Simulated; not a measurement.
## Step by step: surface energy of the Cu(100) slab, the mean of its two faces

This concerns the surface energy of the Cu(100) slab, the mean of its two faces. Reaction: 15 Cu (fcc) → cell A.

A: a slab of Cu (fcc, Fm-3m) cut along (100), 15 atoms, square cell of 2.57 Å (6.6 Å²), symmetry P4/mmm, 25.3 Å thick under 16 Å of vacuum, in-plane vectors held at the crystal's; planes from bottom to top: Cu × 15; all atoms within 0.5 Å of the crystal's sites, so no reconstruction; spin state with PBE: run without spin.

Setting: static, neutral cells (PAW) whose structures rest at the PBE level. The program runs with its default PAW set. Other levels take these structures. The lattices are those relaxed with PBE, so at other levels the solids can be strained, which adds to the spread. A dispersion term (D3(BJ), or D4 for r2SCAN) was computed beside these levels and is taken off wherever the name lacks it.

Total energies of the cells in eV, at zero smearing width. They compare only within one column; the weights balance every element.

| cell | atoms | weight | r2SCAN | PBE+D3(BJ) |
|---|---|---|---|---|
| A: Cu(100) slab | 15 | +1 | -99466.97737 | -99384.32312 |
| Cu (fcc) | 1 | −15 | -6631.22701 | -6625.75010 |

r2SCAN: (-99466.97737) − 15 × (-6631.22701) = 1.4277 eV; dividing by 2 × 6.588 Å² and converting at 16.022 J/m² per eV/Å² gives 1.74 J/m².

PBE+D3(BJ): (-99384.32312) − 15 × (-6625.75010) = 1.9284 eV; dividing by 2 × 6.588 Å² and converting at 16.022 J/m² per eV/Å² gives 2.34 J/m².
